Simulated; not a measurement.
LaCl3 (P6₃/m, No. 176; cell taken from a computed entry)

Level of theory: PBE0 (plane waves, PAW).

Run with plane-wave cutoff 460 eV, 6×6×6 k mesh, Fermi–Dirac smearing 0.01 eV, scalar-relativistic PAW data made under PBE.

Cell (relaxed with PBEsol):

```xyz
8
Lattice="7.4360 0.0000 0.0000 -3.7180 6.4398 0.0000 0.0000 0.0000 4.3165" Properties=species:S:1:pos:R:3 pbc="T T T"
La     3.7180     2.1466     3.2374
La     0.0000     4.2932     1.0791
Cl     1.9531     4.4897     3.2374
Cl     1.7649     1.9501     1.0791
Cl     4.5244     3.9363     1.0791
Cl    -0.8064     2.5035     3.2374
Cl    -1.1467     5.8864     3.2374
Cl     4.8647     0.5534     1.0791
```

* **band gap**: 6.54 eV (on the SCF k mesh)
* **smallest direct gap on the k points sampled**: 6.56 eV

Note: cell and atoms aren't relaxed at this level (largest force component 0.10 eV/Å, pressure 2.2 GPa).

Spin–orbit coupling is not included.

The computed numbers hold no vibrational or temperature effects.

Computing time: around 30 core-minutes (rough).
